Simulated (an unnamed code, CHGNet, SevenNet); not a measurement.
How well does each level of theory give the elastic constant C44 of A15 Nb₃Sn (cubic form, which distorts at low temperature)?

Reference value: 39.6 GPa (measured, 300 K, not corrected to a static lattice; as tabulated in Lu and Klein (1997), arXiv:cond-mat/9704251).

Question: Put these levels in order of the elastic constant C44 that they give for A15 Nb₃Sn (cubic form, which distorts at low temperature), smallest first: CHGNet 0.3.0, LDA (unnamed code), PBEsol (unnamed code), SevenNet-0, r²SCAN (unnamed code).

Answer: CHGNet 0.3.0 (13.0 GPa), r²SCAN (29.0 GPa), PBEsol (33.9 GPa), LDA (35.6 GPa), SevenNet-0 (48.2 GPa)

Unless a cell is named, each level is at its own relaxed cell (CHGNet 0.3.0 18.95, SevenNet-0 18.95, LDA 17.79, PBEsol 18.18, r²SCAN 18.66 Å³/atom).

Differences against the reference: CHGNet 0.3.0 -67 %, SevenNet-0 +22 %, LDA -10.1 %, PBEsol -14.4 %, r²SCAN -27 %.

The measured value isn't corrected to a static lattice, so vibrations enter the comparison. Most solids stiffen on cooling, but the shear constants of cubic Nb₃Sn, C44 among them, soften on cooling towards the distortion, so the usual correction doesn't hold here. PBEsol, LDA, r²SCAN: symmetry holds this phase in the static calculation, where it need not be a minimum. Each level is taken at its own relaxed cell. Cutoffs differ between the levels. The unnamed code's density-functional and Hartree–Fock values are scalar-relativistic unless marked +SOC, with PAW data made under PBE.

Machine-learned potentials (CHGNet 0.3.0, SevenNet-0) are trained on DFT data: a solid inside that data is no test of them.

Differences are worked out from the printed values.
